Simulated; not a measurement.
## Effective masses and thermopower of GaP (F-43m)

Data:

```yaml
crystal:
  lattice:
    - [0.00000, 2.71922, 2.71922]
    - [2.71922, 0.00000, 2.71922]
    - [2.71922, 2.71922, 0.00000]
  atoms:
    - { symbol: Ga, position: [0.00000, 0.00000, 0.00000] }
    - { symbol: P, position: [0.25000, 0.25000, 0.25000] }
```

The numbers are results of PBEsol with spin-orbit coupling, rigid bands (plane waves, PAW), not measurements. Condition of this run: spin-orbit coupling switched on. How the cell was made: cell and atoms relaxed with PBEsol.

```
Item                                                                                                                                                            Value
---------------------------------------------------------------------------------------------------------------------------------------  ----------------------------
band gap                                                                                                                                                      1.43 eV
electron conductivity mass (300 K, dilute)                                                                                                                    0.35 mₑ
hole conductivity mass (300 K, dilute)                                                                                                                        0.48 mₑ
effective density of states N_c (300 K)                                                                                                                   4.0e19 cm⁻³
effective density of states N_v (300 K)                                                                                                                   2.2e19 cm⁻³
density-of-states mass, electrons                                                                                                                             1.36 mₑ
density-of-states mass, holes                                                                                                                                 0.92 mₑ
Seebeck coefficient, n-type 1e19 cm⁻³, 300 K                                                                                                                -332 μV/K
Seebeck coefficient, p-type 1e19 cm⁻³, 300 K                                                                                                                 318 μV/K
best p-type power factor at 300 K for τ = 10 fs (best axis; densities from 1e16 to 1e21 cm⁻³ tried, whether or not they can be reached)  14.8 μW/(cm·K²) at 3e20 cm⁻³
```

Rigid bands; masses and Seebeck coefficients take one relaxation time τ for all states and one kind of carrier; polarons and phonon drag are left out.
